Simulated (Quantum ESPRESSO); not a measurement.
## Quantum ESPRESSO run on ZrH (P4_2/mmc, 4 atoms in the cell): self-consistent single point

Method: PBEsol, PseudoDojo standard norm-conserving (PBESOL) pseudopotentials (plane waves; Quantum ESPRESSO).

This input was run:

```fortran
&CONTROL
   calculation = 'scf',
   prefix = 'ZrH',
   outdir = './tmp/',
   pseudo_dir = './',
   tprnfor = .true.,
   tstress = .true.,
/
&SYSTEM
   ibrav = 0,
   nat = 4,
   ntyp = 2,
   ecutwfc = 75,
   occupations = 'smearing',
   smearing = 'fd',
   degauss = 0.0036749,
/
&ELECTRONS
   conv_thr = 1e-10,
   mixing_beta = 0.4,
/
ATOMIC_SPECIES
Zr    91.2240  Zr.upf
H      1.0080  H.upf
ATOMIC_POSITIONS {crystal}
Zr    0.000000000    0.500000000    0.500000000
Zr    0.500000000    0.000000000    0.000000000
H     0.500000000    0.500000000    0.250000000
H     0.500000000    0.500000000    0.750000000
K_POINTS {automatic}
7 7 5  0 0 0
CELL_PARAMETERS {angstrom}
   3.266965000     0.000000000     0.000000000
   0.000000000     3.266965000     0.000000000
   0.000000000     0.000000000     5.049984000
```

The program printed (abridged):

```
     Message from routine setup:
     using ibrav=0 with symmetry is DISCOURAGED, use correct ibrav instead
     G-vector sticks info
     --------------------
     sticks:   dense  smooth     PW     G-vecs:    dense   smooth      PW
     Sum         901     901    261                31833    31833    4977

     bravais-lattice index     =            0
     lattice parameter (alat)  =       6.1737  a.u.
     unit-cell volume          =     363.7270 (a.u.)^3
     number of atoms/cell      =            4
     number of atomic types    =            2
     number of electrons       =        26.00
     number of Kohn-Sham states=           17
     kinetic-energy cutoff     =      75.0000  Ry
     charge density cutoff     =     300.0000  Ry
     scf convergence threshold =      1.0E-10
     mixing beta               =       0.4000
     number of iterations used =            8  plain     mixing
     Exchange-correlation= PBESOL
                           (   1   4  10   8   0   0   0)

     crystal axes: (cart. coord. in units of alat)
               a(1) = (   1.000000   0.000000   0.000000 )
               a(2) = (   0.000000   1.000000   0.000000 )
               a(3) = (   0.000000   0.000000   1.545772 )

     reciprocal axes: (cart. coord. in units 2 pi/alat)
               b(1) = (  1.000000  0.000000  0.000000 )
               b(2) = (  0.000000  1.000000  0.000000 )
               b(3) = (  0.000000  0.000000  0.646926 )

     ./Zr.upf
     Pseudo is Norm-conserving + core correction, Zval = 12.0
     Using radial grid of 1604 points,  6 beta functions with:

     ./H.upf
     Pseudo is Norm-conserving, Zval =  1.0
     Using radial grid of 1180 points,  3 beta functions with:

     atomic species   valence    mass     pseudopotential
     Zr               12.00    91.22400     Zr( 1.00)
     H                 1.00     1.00800     H ( 1.00)

     16 Sym. Ops., with inversion, found ( 8 have fractional translation)

   Cartesian axes

     site n.     atom                  positions (alat units)
         1        Zr     tau(   1) = (   0.0000000   0.5000000   0.7728861  )
         2        Zr     tau(   2) = (   0.5000000   0.0000000   0.0000000  )
         3        H      tau(   3) = (   0.5000000   0.5000000   0.3864431  )
         4        H      tau(   4) = (   0.5000000   0.5000000   1.1593292  )

     number of k points=    30  Fermi-Dirac smearing, width (Ry)=  0.0037
                       cart. coord. in units 2pi/alat
        k(    1) = (   0.0000000   0.0000000   0.0000000), wk =   0.0081633
        k(    2) = (   0.0000000   0.0000000   0.1293852), wk =   0.0163265
        k(    3) = (   0.0000000   0.0000000   0.2587703), wk =   0.0163265
   [... 27 lines left out ...]

     Dense  grid:    31833 G-vectors     FFT dimensions: (  36,  36,  54)

     Initial potential from superposition of free atoms

     starting charge      25.9956, renormalised to      26.0000

     Self-consistent Calculation

     iteration #  1     ecut=    75.00 Ry     beta= 0.40
     Davidson diagonalization with overlap
     ethr =  1.00E-02,  avg # of iterations =  2.3

     Threshold (ethr) on eigenvalues was too large:
     Diagonalizing with lowered threshold

     Davidson diagonalization with overlap
     ethr =  5.67E-04,  avg # of iterations =  2.4

     total energy              =    -204.81724527 Ry
     estimated scf accuracy    <       0.16316814 Ry

     iteration #  2     ecut=    75.00 Ry     beta= 0.40
     Davidson diagonalization with overlap
     ethr =  6.28E-04,  avg # of iterations =  2.0

     total energy              =    -204.81720447 Ry
     estimated scf accuracy    <       0.02426699 Ry

     iteration #  3     ecut=    75.00 Ry     beta= 0.40
     Davidson diagonalization with overlap
     ethr =  9.33E-05,  avg # of iterations =  3.5

     total energy              =    -204.82335343 Ry
     estimated scf accuracy    <       0.00149097 Ry

   [... 6 blocks of this kind left out ...]

     iteration # 10     ecut=    75.00 Ry     beta= 0.40
     Davidson diagonalization with overlap
     ethr =  2.39E-11,  avg # of iterations =  3.0

     total energy              =    -204.82373966 Ry
     estimated scf accuracy    <          6.9E-10 Ry

     iteration # 11     ecut=    75.00 Ry     beta= 0.40
     Davidson diagonalization with overlap
     ethr =  2.67E-12,  avg # of iterations =  2.2

     End of self-consistent calculation

          k = 0.0000 0.0000 0.0000 (  3987 PWs)   bands (ev):

   -36.6726 -36.5836 -15.0273 -14.5618 -14.5618 -14.4130 -14.3594 -14.3594
     3.9009   8.7082   9.3353   9.5003  12.2485  12.9442  12.9443  14.3389
    15.5391

          k = 0.0000 0.0000 0.1294 (  3994 PWs)   bands (ev):

   -36.6641 -36.5921 -14.9723 -14.5489 -14.5489 -14.4757 -14.3727 -14.3727
     4.1982   7.6641   9.7046  10.1159  12.1136  13.1535  13.1535  13.8569
    15.6302

   [... 28 blocks of this kind left out ...]

     the Fermi energy is    12.2826 ev

!    total energy              =    -204.82373966 Ry
     estimated scf accuracy    <          8.0E-11 Ry
     smearing contrib. (-TS)   =      -0.00117506 Ry
     internal energy E=F+TS    =    -204.82256460 Ry

     The total energy is F=E-TS. E is the sum of the following terms:
     one-electron contribution =     -41.03499195 Ry
     hartree contribution      =      29.47536151 Ry
     xc contribution           =     -41.17388151 Ry
     ewald contribution        =    -152.08905265 Ry

     convergence has been achieved in  11 iterations

     Forces acting on atoms (cartesian axes, Ry/au):

     atom    1 type  1   force =     0.00000000    0.00000000    0.00000000
   [... zero for the other atoms too ...]

     Total force =     0.000000     Total SCF correction =     0.000000

          total   stress  (Ry/bohr**3)                   (kbar)     P=      -62.65
  -0.00041872   0.00000000   0.00000000          -61.60        0.00        0.00
   0.00000000  -0.00041872   0.00000000            0.00      -61.60        0.00
   0.00000000   0.00000000  -0.00044016            0.00        0.00      -64.75

   JOB DONE.
```

The run converged in 11 iterations.

The starting cell comes from a database of computed structures (which also holds hypothetical and non-ambient phases and stackings), without a prior relaxation at this level. Its lattice was rescaled by a random factor within 2.5 % of one. With a pressure of about -6 GPa the cell is away from its equilibrium volume at this level.

Cost on one core of a shared machine: roughly 40 s.
